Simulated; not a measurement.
Starting structure for H2O on monolayer 1H WS2, one in a 3x3 cell, started at the site 'hollow S-S-S'.

Host crystal: monolayer 1H WS2, with a band gap (PBE, scalar-relativistic without spin-orbit coupling).

```yaml
crystal:
  lattice:
    - [9.56220, 0.00000, 0.00000]
    - [-4.78110, 8.28111, 0.00000]
    - [0.00000, 0.00000, 22.50000]
  atoms:
    - { symbol: W, position: [0.11111, 0.22222, 0.50000] }
    - { symbol: W, position: [0.11111, 0.55556, 0.50000] }
    - { symbol: W, position: [0.11111, 0.88889, 0.50000] }
    - { symbol: W, position: [0.44444, 0.22222, 0.50000] }
    - { symbol: W, position: [0.44444, 0.55556, 0.50000] }
    - { symbol: W, position: [0.44444, 0.88889, 0.50000] }
    - { symbol: W, position: [0.77778, 0.22222, 0.50000] }
    - { symbol: W, position: [0.77778, 0.55556, 0.50000] }
    - { symbol: W, position: [0.77778, 0.88889, 0.50000] }
    - { symbol: S, position: [0.22222, 0.11111, 0.56983] }
    - { symbol: S, position: [0.22222, 0.44444, 0.56983] }
    - { symbol: S, position: [0.22222, 0.77778, 0.56983] }
    - { symbol: S, position: [0.55556, 0.11111, 0.56983] }
    - { symbol: S, position: [0.55556, 0.44444, 0.56983] }
    - { symbol: S, position: [0.55556, 0.77778, 0.56983] }
    - { symbol: S, position: [0.88889, 0.11111, 0.56983] }
    - { symbol: S, position: [0.88889, 0.44444, 0.56983] }
    - { symbol: S, position: [0.88889, 0.77778, 0.56983] }
    - { symbol: S, position: [0.22222, 0.11111, 0.43017] }
    - { symbol: S, position: [0.22222, 0.44444, 0.43017] }
    - { symbol: S, position: [0.22222, 0.77778, 0.43017] }
    - { symbol: S, position: [0.55556, 0.11111, 0.43017] }
    - { symbol: S, position: [0.55556, 0.44444, 0.43017] }
    - { symbol: S, position: [0.55556, 0.77778, 0.43017] }
    - { symbol: S, position: [0.88889, 0.11111, 0.43017] }
    - { symbol: S, position: [0.88889, 0.44444, 0.43017] }
    - { symbol: S, position: [0.88889, 0.77778, 0.43017] }
    - { symbol: O, position: [0.00000, 0.00000, 0.61783] }
    - { symbol: H, position: [0.10924, 0.09298, 0.62450] }
    - { symbol: H, position: [0.01626, 0.90702, 0.62450] }
```

Calculation: PBE with D3(BJ) dispersion (plane waves to 420 eV, PAW).

Set-up: 30 atoms; mesh 2x2x1; 0.01 eV smearing; dipole correction on; 1 atoms held, the rest relaxed; no symmetry held; no spin, no spin-orbit, no U. Held atoms (counted from 1): 5.

Which atoms move most when this structure relaxes, how far, and what energy is gained?

the energy falls by 4.46 eV. At the end no host atom lies within bonding distance. In D3-corrected PBE it is, or lies within 0.03 eV of, the lowest of the starts that converged. Moves over a fifth of the largest (Å, atoms counted from 1):

```tsv
atom	Δx	Δy	Δz
O28	0.01	0.00	1.83
H30	-0.56	-0.12	1.29
H29	0.19	-0.33	1.31
```

Path of the relaxation:

```csv
step,E − E_final (eV),largest force component (eV/Å)
1,4.455,6.153
3,1.599,2.230
6,0.401,0.815
8,0.102,0.431
10,0.010,0.091
12,0.002,0.077
15,0.000,0.052
17,0.000,0.015
```
